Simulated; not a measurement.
## Cl on the unreconstructed (001) (indexed on the two-atom tetragonal cell) surface of TiAl (top plane Ti), one in a 1x1 cell, started at the site 'hollow Ti-Ti-Ti-Ti over Al at depth 1.9 Å'

All values below come from PBE (plane waves to 420 eV, PAW).

Slab: 6 atoms, 7.9 Å thick at the start under the adsorbate (thin: gaps and levels are the slab's own); k 10x10x1, smearing 0.1 eV, dipole-corrected; 2 atoms held, the rest relaxed; start symmetry kept, larger cells not searched; no spin, no spin-orbit, no U, no dispersion correction.

adsorption energy against ½ Cl2(g): -2.67 eV
work function of the top face: 4.03 eV
change of the work function: -0.36 eV
shift of the top vacuum level against the same slab when clean: -0.36 eV
energy released by relaxation: 0.19 eV
height of the binding atom over the top host atoms: 1.553 Å
nearest host atoms of the binding atom: Ti at 2.53 Å, Al at 3.59 Å, Ti at 5.97 Å
host atoms bonded to the adsorbate at the end: Ti
largest move of a host atom: 0.10 Å
cost: around 50 core-seconds (rough)

A negative energy means that adsorption releases energy.
